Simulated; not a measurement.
The reference is Ta in the bcc (W type) structure (space group Im-3m, No. 229; a = 3.321 Å; relaxed with 0.1 eV smearing). Axes: x, y, z lie along the cube axes.

All numbers come from plane-wave PAW DFT at the PBE level (unnamed code 420 eV), spin-orbit coupling left out, earlier PAW set.

Before the change:

```
Property                          Value
-----------------------------  --------
Shortest interatomic distance  287.6 pm
```

Modification: a pure shear with ε_xy = ε_yx = -0.0038, atoms relaxed at fixed cell.

Problem. How does this affect the stress, shortest interatomic distance and energy relative to the base?

Solution. The stress (xx, yy, zz, yz, xz, xy; compression positive) comes out as (0.0, 0.0, 0.0, 0.0, 0.0, 0.5) GPa; the shortest interatomic distance drops by 0.73 pm, from 287.6 pm to 286.8 pm; the energy is nearly the same.

The cells carry an imposed strain or load. Stability against distortions was not tested. The final runs are not spin-polarised.
